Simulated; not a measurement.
## What uniaxial strain ε_xx = −0.75 % does to ZnSiP2

Start from ZnSiP2 in the chalcopyrite structure (space group I-42d, No. 122; a = 5.353 Å, c = 10.445 Å). Axes: x, y, z lie along a, b, c of the conventional cell.

Now apply this change: the cell is compressed by 0.75 % along x with no lateral relaxation, atoms relaxed at fixed cell.

Computed with PBEsol (plane waves to 420 eV, PAW, scalar-relativistic without spin-orbit coupling). k-mesh 9×9×9 (Γ-centred); smearing 0.05 eV (Fermi–Dirac).

The volume per atom drops by 0.14 Å³ to 18.57 Å³ and the space group goes from I-42d (No. 122) to I2_12_12_1 (No. 24). The energy goes up by 0.5 meV/atom and the pressure (mean of the normal stresses, compression positive) goes from zero to 0.71 GPa. The band gap hardly moves (1.16 eV against 1.17 eV) and the gap character stays direct at Γ. The electron mass changes from 1.4 mₑ along c, 0.25 mₑ across (at Γ) to 1.3 mₑ along z, 0.24 mₑ across (at Γ) and the valence-band top at Γ (three highest levels, from the VBM) becomes 0.00, -0.08, -0.13 eV (base: 0.00, -0.12, -0.12 eV). The stress (xx, yy, zz, yz, xz, xy; compression positive) amounts to (1.09, 0.50, 0.53, 0.00, 0.00, 0.00) GPa.

Masses are band curvatures over ±0.01 Å⁻¹ around the edge. No phonon test of stability was made. Labels are those of the standard path for the cell's own space group.

The program is a quantum-chemistry and plane-wave code.
